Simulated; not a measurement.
Surface energy of the (102) surface of litharge SnO in its 1x1 cell (cut with top plane O + Sn, bottom plane O + Sn), outermost plane spacing 0.99 Å in the ideal cut, worked from total energies, which count from the potentials' own zero.

These are PBE with D3(BJ) dispersion (plane waves to 420 eV, PAW) values and carry that method's errors.

Model: 24-atom slab, O12Sn12, 11.1 Å thick at the start, 7x3x1 mesh, Fermi-Dirac 0.025 eV, dipole correction, all atoms relaxed; start symmetry kept, larger cells not searched; no spin, no spin-orbit, no U.

```csv
quantity,value
"slab, O12Sn12",-79103.7282 eV
"bulk cell, O2Sn2, on the slab's in-plane mesh",-13184.3094 eV
area of one face,34.624 Å²
```

**Question.** What surface energy follows, as the mean over the slab's two faces?

**Answer.** the slab holds N = 6 bulk cells, so E(slab) − N·E(bulk) = 2.128 eV. Divided by 2A = 69.25 Å² this is 30.7 meV/Å², and with 1 eV/Å² = 16.02 J/m², γ = 0.49 J/m².
